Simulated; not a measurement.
This concerns the formation energy of the neutral 3 O_N + V_Al in AlN (wurtzite, P6₃mc). Reaction: 63 AlN (wurtzite) + 3/2 O2 (gas) → cell A + N2 (gas).

Cell A: a supercell of 128 sites of AlN (wurtzite, P6₃mc) with one empty Al site amid 3 O and 1 N; three times O on a N site next to it (3 Al at 1.83–1.85 Å); the closest two of these centres are 2.2 Å apart, the farthest 3.6 Å; spin state with PBE: run without spin, k-point mesh 2×2×2.
```yaml
crystal:
  lattice:
    - [12.52085, 0.00000, 0.00000]
    - [-6.26042, 10.84337, 0.00000]
    - [0.00000, 0.00000, 10.03608]
  atoms:
    - { symbol: Al, position: [0.16631, 0.08302, 0.25011] }
    - { symbol: Al, position: [0.08296, 0.16648, 0.49980] }
    - { symbol: N, position: [0.16586, 0.08244, 0.44079] }
    - { symbol: N, position: [0.08349, 0.16675, 0.19053] }
    - { symbol: Al, position: [0.16703, 0.08380, 0.74949] }
    - { symbol: Al, position: [0.08352, 0.16676, 0.99954] }
    - { symbol: N, position: [0.16655, 0.08310, 0.94029] }
    - { symbol: N, position: [0.08312, 0.16656, 0.69046] }
    - { symbol: Al, position: [0.16631, 0.33329, 0.25011] }
    - { symbol: Al, position: [0.08332, 0.41664, 0.50032] }
    - { symbol: N, position: [0.16586, 0.33342, 0.44079] }
    - { symbol: N, position: [0.08335, 0.41670, 0.19013] }
    - { symbol: Al, position: [0.16703, 0.33323, 0.74949] }
    - { symbol: Al, position: [0.08332, 0.41664, 0.99921] }
    - { symbol: N, position: [0.16655, 0.33344, 0.94029] }
    - { symbol: N, position: [0.08333, 0.41666, 0.69079] }
    - { symbol: Al, position: [0.16660, 0.58320, 0.24934] }
    - { symbol: Al, position: [0.08255, 0.66627, 0.49947] }
    - { symbol: N, position: [0.16667, 0.58335, 0.44028] }
    - { symbol: N, position: [0.08331, 0.66666, 0.19043] }
    - { symbol: Al, position: [0.16664, 0.58328, 0.74940] }
    - { symbol: Al, position: [0.08314, 0.66657, 0.99912] }
    - { symbol: N, position: [0.16674, 0.58349, 0.94024] }
    - { symbol: N, position: [0.08264, 0.66632, 0.68999] }
    - { symbol: Al, position: [0.16660, 0.83340, 0.24934] }
    - { symbol: Al, position: [0.08332, 0.91668, 0.50032] }
    - { symbol: N, position: [0.16667, 0.83333, 0.44028] }
    - { symbol: N, position: [0.08335, 0.91665, 0.19013] }
    - { symbol: Al, position: [0.16664, 0.83336, 0.74940] }
    - { symbol: Al, position: [0.08332, 0.91668, 0.99921] }
    - { symbol: N, position: [0.16674, 0.83326, 0.94024] }
    - { symbol: N, position: [0.08333, 0.91667, 0.69079] }
    - { symbol: Al, position: [0.41660, 0.08320, 0.24920] }
    - { symbol: Al, position: [0.33208, 0.16643, 0.49994] }
    - { symbol: N, position: [0.41840, 0.08679, 0.44015] }
    - { symbol: N, position: [0.33311, 0.16602, 0.19136] }
    - { symbol: Al, position: [0.41750, 0.08499, 0.74869] }
    - { symbol: Al, position: [0.33285, 0.16633, 0.00037] }
    - { symbol: N, position: [0.41680, 0.08361, 0.93990] }
    - { symbol: N, position: [0.33349, 0.16795, 0.68894] }
    - { symbol: Al, position: [0.41567, 0.33283, 0.24773] }
    - { symbol: Al, position: [0.33208, 0.41565, 0.49994] }
    - { symbol: O, position: [0.39302, 0.32151, 0.43020] }
    - { symbol: N, position: [0.33311, 0.41710, 0.19136] }
    - { symbol: Al, position: [0.42058, 0.33529, 0.75115] }
    - { symbol: Al, position: [0.33285, 0.41652, 0.00037] }
    - { symbol: N, position: [0.41394, 0.33197, 0.94465] }
    - { symbol: N, position: [0.33349, 0.41554, 0.68894] }
    - { symbol: Al, position: [0.41660, 0.58340, 0.24920] }
    - { symbol: Al, position: [0.33373, 0.66627, 0.49947] }
    - { symbol: N, position: [0.41840, 0.58160, 0.44015] }
    - { symbol: N, position: [0.33334, 0.66666, 0.19043] }
    - { symbol: Al, position: [0.41750, 0.58250, 0.74869] }
    - { symbol: Al, position: [0.33343, 0.66657, 0.99912] }
    - { symbol: N, position: [0.41680, 0.58320, 0.93990] }
    - { symbol: N, position: [0.33368, 0.66632, 0.68999] }
    - { symbol: Al, position: [0.41680, 0.83340, 0.24934] }
    - { symbol: Al, position: [0.33373, 0.91745, 0.49947] }
    - { symbol: N, position: [0.41665, 0.83333, 0.44028] }
    - { symbol: N, position: [0.33334, 0.91669, 0.19043] }
    - { symbol: Al, position: [0.41672, 0.83336, 0.74940] }
    - { symbol: Al, position: [0.33343, 0.91686, 0.99912] }
    - { symbol: N, position: [0.41651, 0.83326, 0.94024] }
    - { symbol: N, position: [0.33368, 0.91736, 0.68999] }
    - { symbol: Al, position: [0.66671, 0.08302, 0.25011] }
    - { symbol: Al, position: [0.58435, 0.16643, 0.49994] }
    - { symbol: N, position: [0.66658, 0.08244, 0.44079] }
    - { symbol: N, position: [0.58290, 0.16602, 0.19136] }
    - { symbol: Al, position: [0.66677, 0.08380, 0.74949] }
    - { symbol: Al, position: [0.58348, 0.16633, 0.00037] }
    - { symbol: N, position: [0.66656, 0.08310, 0.94029] }
    - { symbol: N, position: [0.58446, 0.16795, 0.68894] }
    - { symbol: Al, position: [0.66717, 0.33283, 0.24773] }
    - { symbol: O, position: [0.67849, 0.32151, 0.43020] }
    - { symbol: N, position: [0.58333, 0.41667, 0.19509] }
    - { symbol: Al, position: [0.66471, 0.33529, 0.75115] }
    - { symbol: Al, position: [0.58333, 0.41667, 0.99490] }
    - { symbol: N, position: [0.66803, 0.33197, 0.94465] }
    - { symbol: N, position: [0.58333, 0.41667, 0.71004] }
    - { symbol: Al, position: [0.66717, 0.58433, 0.24773] }
    - { symbol: Al, position: [0.58435, 0.66792, 0.49994] }
    - { symbol: O, position: [0.67849, 0.60698, 0.43020] }
    - { symbol: N, position: [0.58290, 0.66689, 0.19136] }
    - { symbol: Al, position: [0.66471, 0.57942, 0.75115] }
    - { symbol: Al, position: [0.58348, 0.66715, 0.00037] }
    - { symbol: N, position: [0.66803, 0.58606, 0.94465] }
    - { symbol: N, position: [0.58446, 0.66651, 0.68894] }
    - { symbol: Al, position: [0.66671, 0.83369, 0.25011] }
    - { symbol: Al, position: [0.58336, 0.91668, 0.50032] }
    - { symbol: N, position: [0.66658, 0.83414, 0.44079] }
    - { symbol: N, position: [0.58330, 0.91665, 0.19013] }
    - { symbol: Al, position: [0.66677, 0.83297, 0.74949] }
    - { symbol: Al, position: [0.58336, 0.91668, 0.99921] }
    - { symbol: N, position: [0.66656, 0.83345, 0.94029] }
    - { symbol: N, position: [0.58334, 0.91667, 0.69079] }
    - { symbol: Al, position: [0.91667, 0.08333, 0.24943] }
    - { symbol: Al, position: [0.83352, 0.16648, 0.49980] }
    - { symbol: N, position: [0.91667, 0.08333, 0.44013] }
    - { symbol: N, position: [0.83325, 0.16675, 0.19053] }
    - { symbol: Al, position: [0.91667, 0.08333, 0.74998] }
    - { symbol: Al, position: [0.83324, 0.16676, 0.99954] }
    - { symbol: N, position: [0.91667, 0.08333, 0.94076] }
    - { symbol: N, position: [0.83344, 0.16656, 0.69046] }
    - { symbol: Al, position: [0.91698, 0.33329, 0.25011] }
    - { symbol: Al, position: [0.83357, 0.41565, 0.49994] }
    - { symbol: N, position: [0.91756, 0.33342, 0.44079] }
    - { symbol: N, position: [0.83398, 0.41710, 0.19136] }
    - { symbol: Al, position: [0.91620, 0.33323, 0.74949] }
    - { symbol: Al, position: [0.83367, 0.41652, 0.00037] }
    - { symbol: N, position: [0.91690, 0.33344, 0.94029] }
    - { symbol: N, position: [0.83205, 0.41554, 0.68894] }
    - { symbol: Al, position: [0.91680, 0.58340, 0.24920] }
    - { symbol: Al, position: [0.83357, 0.66792, 0.49994] }
    - { symbol: N, position: [0.91321, 0.58160, 0.44015] }
    - { symbol: N, position: [0.83398, 0.66689, 0.19136] }
    - { symbol: Al, position: [0.91501, 0.58250, 0.74869] }
    - { symbol: Al, position: [0.83367, 0.66715, 0.00037] }
    - { symbol: N, position: [0.91639, 0.58320, 0.93990] }
    - { symbol: N, position: [0.83205, 0.66651, 0.68894] }
    - { symbol: Al, position: [0.91698, 0.83369, 0.25011] }
    - { symbol: Al, position: [0.83352, 0.91704, 0.49980] }
    - { symbol: N, position: [0.91756, 0.83414, 0.44079] }
    - { symbol: N, position: [0.83325, 0.91651, 0.19053] }
    - { symbol: Al, position: [0.91620, 0.83297, 0.74949] }
    - { symbol: Al, position: [0.83324, 0.91648, 0.99954] }
    - { symbol: N, position: [0.91690, 0.83345, 0.94029] }
    - { symbol: N, position: [0.83344, 0.91688, 0.69046] }
```

Reference: AlN (wurtzite, P6₃mc), 128 atoms in the cell, the relaxed perfect crystal repeated, atoms not moved again, k-point mesh 2×2×2 on the run's own vectors.

Reference: an isolated N2 molecule (singlet) in a box of 11 × 11 × 13 Å.

Reference: an isolated O2 molecule (triplet) in a box of 11 × 11 × 13 Å.

All numbers come from an electronic-structure code, plane waves with PAW, the program's default PAW set, cutoff 420 eV. The structures are at rest with PBE, within the held lattices; other levels are single points on them. Neutral cells; Fermi-Dirac smearing of at most 0.05 eV in the solids, energies taken to zero width. The lattices are those relaxed with PBE, so at other levels the solids can be strained, which adds to the spread. Larger cells are relaxed from a start prepared with the learned potential CHGNet till forces fall under 0.03 eV/Å, which some starts already meet. A dispersion term (D3(BJ), or D4 for r2SCAN) was computed beside these levels and is taken off wherever the name lacks it. Static lattices, no vibrational contributions. No structure search was made; lower ones may exist. No correction for cell size. Mesh and cell size may move defect energies by 0.1 eV or more. The value holds for the reservoirs listed; other chemical potentials shift it. Cell A has symmetry P3m1 within 0.02 Å and got no random move, so less symmetric positions, which may lie lower, weren't tried.

Q: What value does PBE give?

A: -8.27 eV, for 63 AlN (wurtzite) + 3/2 O2 (gas) → cell A + N2 (gas).

Q: How does the value move with the functional?

A: 
| Level | value (eV) | less PBE |
|---|---|---|
| HSE06 | -8.35 | -0.08 |

The levels shown span 0.08 eV, from HSE06 (-8.35) to PBE (-8.27).
